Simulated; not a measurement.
Given:

End structure of the (111) surface of rock-salt MgO in its 1x1 cell (cut with top plane O, bottom plane O), relaxed from an ideal cut (the real face may reconstruct), outermost plane spacing 1.23 Å in the ideal cut (one of several cuts of this face), with 1 O a cell over the bulk's ratio, from a spin-polarised start:

```xyz
11
Lattice="3.0078 0.0000 0.0000 -1.5039 2.6048 0.0000 0.0000 0.0000 28.5000" Properties=species:S:1:pos:R:3 pbc="T T T"
O      1.5039     0.8683     8.4084
Mg     0.0000     1.7365     9.2605
O      0.0000     0.0000    10.5941
Mg     1.5039     0.8683    11.7830
O      0.0000     1.7365    13.0232
Mg     0.0000     0.0000    14.2502
O      1.5039     0.8683    15.4773
Mg     0.0000     1.7365    16.7174
O      0.0000     0.0000    17.9059
Mg     1.5039     0.8683    19.2389
O      0.0000     1.7365    20.0910
```

Set-up: 11 atoms, Mg5O6, 12.3 Å thick at the start; mesh 10x10x1; 0.025 eV smearing; dipole correction on; all atoms relaxed; held to the start's symmetry, so lower structures may exist; spin-polarised from one start with parallel moments (other orders not tried), ending with about 2.0 μB a cell, a value that depends on the mesh; orders that need a larger cell were not tried, no spin-orbit, no U. The slab shows no gap over 0.04 eV on its mesh.

Problem. What is the computed work function of the top face (PBE run with an electronic-structure code)?

Solution. 7.47 eV

Problem. Predict the ionisation potential (bulk valence edge below the top vacuum level) from PBE.

Solution. 8.01 eV
